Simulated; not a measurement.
Run on Sc (P-1, 2 atoms in the cell): relaxation of the atoms.

Computed with PBEsol, default PAW files made with PBE (plane waves).

The change in words: atoms moved at random; relax: default → atoms; relax.f_tol: default → 0.03 eV/Å. Reference geometry:
```yaml
crystal:
  lattice:
    - [3.31130, 0.00000, 0.00000]
    - [-1.65565, 2.86767, 0.00000]
    - [0.00000, 0.00000, 5.36510]
  atoms:
    - { symbol: Sc, position: [0.33333, 0.66667, 0.25000], spin: 1.0 }
    - { symbol: Sc, position: [0.66667, 0.33333, 0.75000], spin: 1.0 }
```
(The spins are starting values, not results.)

Reference input (self-consistent single point, DFT, PBEsol, plane waves, default PAW files made with PBE): kpoints.mp_grid.grid = 9 9 5; hamiltonian.xc = pbesol; hamiltonian.pseudopotentials = {kind: paw} (the program's default PAW files); magnetization.spin_polarized = true; scf.occupations.method = gaussian; scf.occupations.width = 0.2 eV. This run's input differs from it in these lines:

Input:
```diff
@@ -7,4 +7,4 @@
   atoms:
-    - { symbol: Sc, position: [0.33333300, 0.66666700, 0.25000000], spin: 1.0 }
-    - { symbol: Sc, position: [0.66666700, 0.33333300, 0.75000000], spin: 1.0 }
+    - { symbol: Sc, position: [0.33514100, 0.66620200, 0.25265400], spin: 1.0 }
+    - { symbol: Sc, position: [0.66485900, 0.33379800, 0.74734600], spin: 1.0 }
 kpoints:
@@ -18,2 +18,4 @@
   occupations: { method: gaussian, width: 0.2 }
+relax:
+  f_tol: 0.03
 output:
```

Output (repeated stretches shortened):

```
   [... SCF lines of the steps left out ...]
relax step   1: F+E_penalty+E_count = -4222.72341896 eV  Δ(F+E_penalty+E_count) = +0.000e0 eV  max|allowed force component| = 7.947e-2 eV/Å  Δτ_max = 0.0000 Å  (12 SCF iters, dr2 threshold 2.25e-5 eV, accepted)
relax step   2: F+E_penalty+E_count = -4222.72465972 eV  Δ(F+E_penalty+E_count) = -1.241e-3 eV  max|allowed force component| = 4.427e-3 eV/Å  Δτ_max = 0.0172 Å  (13 SCF iters, accepted)
the relaxation's final electronic state is not compared with the one that a single-point calculation of its input finds at the relaxed geometry …
Magnetization: -0.0000 μB (11.0000 up, 11.0000 down)
Absolute magnetization: 0.0000 μB (∫|ρ↑−ρ↓|, with the PAW one-centre terms)
Spin contamination: 0.0000 ħ² per cell (⟨S²⟩ above its minimum at these occupations)
Per-site moments (μB) at R_I (Å): [(-5.316917637794792e-6, 1.3577662105306065), (-5.316917637800494e-6, 1.3577662105306065)]
Free energy (F): -4222.724660 eV
Internal energy: -4222.638156 eV  (E = F + TS)
E sigma→0 (E₀):  -4222.681408 eV
Entropy (-TS):   -0.086503 eV (-43.252 meV/atom)
Fermi energy:    8.788832 eV
--- Forces (eV/Å), atoms counted from 1 ---
   [... lines left out ...]
--- Relaxed structure (2 steps of the walk, 2 accepted, 0 SCFs on fresh bases) ---
  F+E_penalty+E_count = -4222.72465972 eV   max|allowed force component| = 4.427e-3 eV/Å
  atoms:
    - { symbol: Sc, position: [0.3328635092124354, 0.6667904340214114, 0.24988975644823755] }
    - { symbol: Sc, position: [0.6671364907875647, 0.33320956597858875, 0.7501102435517625] }
```

The run converged.  The full log also holds: “iter 6 did not close the SCF: its close was put off for a magnetic moment that had not settled (scf_convergence_deferred on its scf_iter line)”. The full log also holds: “iter 7 did not close the SCF: its close was put off for a magnetic moment that had not settled (scf_convergence_deferred on its scf_iter line)”.

Summary of the result:
- Free energy E − TS (on the zero of these files): -4222.7247 eV
- Fermi level (on the code's own zero): 8.79 eV
- Pressure: -3.57 GPa
- Largest force (vector length): 0.006 eV/Å
- Size of the cell's spin moment: 0.00 μB
- Relaxation steps: 2

The starting cell comes from a database of computed structures (which also holds hypothetical and non-ambient phases and stackings), without a prior relaxation at this level. Its lattice was rescaled by a random factor within 2.5 % of one. For this run, on top of that: atoms moved at random. The starting moments vanished: the run ended non-magnetic. The program warned that a starting moment was not kept. The program's pressure includes its estimate of the finite-basis (Pulay) stress.

Cost on one core of a shared machine: roughly 2 min.
